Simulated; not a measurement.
Base system: SiC (space group Pnma, No. 62; a = 5.8141 Å, b = 3.1251 Å, c = 5.1891 Å).

Perturbation: a hydrostatic pressure of 3 GPa.

Levels (PAW): PBEsol (420 eV, spin-orbit coupling left out); HSE06 (420 eV, without spin-orbit coupling).

The geometry is relaxed with PBEsol.

```
Property          Result
---------------  -------
PBEsol band gap  2.60 eV
```

With HSE06 at the same geometry, the band gap rises by 1.09 eV to 3.68 eV.

Some levels are single points on a geometry relaxed with another level. The hybrid gap comes from the SCF mesh plus the semilocal run's edge points and a few special points and is an upper bound. Relaxations keep the symmetry of their start, so a distortion to a lower symmetry or another phase is not found. SiC in this structure type is a model phase that may not exist. This is not the ambient-pressure structure of SiC.
